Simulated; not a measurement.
## A short convergence ladder for CdSe (R3m, 2 atoms in the cell)

```xyz
2
Lattice="0.0000 3.0401 3.0401 3.0401 0.0000 3.0401 3.0401 3.0401 0.0000" Properties=species:S:1:pos:R:3 pbc="T T T"
Cd     0.0289     0.0289     0.0289
Se     1.5201     1.5201     1.5201
```

Base method: LDA (PW92), default PAW files made with PBE (plane waves).

Base settings: basis.ecutwfc = 420 eV; kpoints.mp_grid.grid = 7 7 7; hamiltonian.xc = lda; hamiltonian.pseudopotentials = {kind: paw} (the program's default PAW files); scf.occupations.method = fermi_dirac; scf.occupations.width = 0.01 eV.

**The width of Fermi-Dirac smearing**

The mesh stays at the base's, so the ladder's end is converged at best in this setting alone.

Only quantities that move along the ladder and can be compared are tabulated.

```tsv
scf.occupations.width	free energy less the last step's (meV/atom)	pressure (GPa)	largest difference of a force vector from the last step's (eV/Å)
1 eV	-342.35	1.39	0.015
0.5 eV	-30.42	-1.34	0.002
0.2 eV	-1.52	-1.83	0.000
0.1 eV	-0.26	-1.85	0.000
0.02 eV	0.00	-1.86	0.000
```

Widest scf.occupations.width that holds the forces within 0.005 eV/Å of the last step, with all finer ones: 0.5 eV; the step before is off by 0.015 eV/Å.

Widest scf.occupations.width that holds the pressure within 0.1 GPa of the last step, with all finer ones: 0.2 eV; the step before is off by 0.52 GPa.

Widest scf.occupations.width that holds the free energy within 2 meV/atom of the last step, with all finer ones: 0.2 eV; the step before is off by 30 meV/atom.

On the base run: the starting cell has typed, rounded lattice constants, without a prior relaxation at this level. Its lattice was rescaled by up to half a per cent. One atom was moved a little off its site on purpose. The program's pressure includes its estimate of the finite-basis (Pulay) stress.

Keys are those of the program.
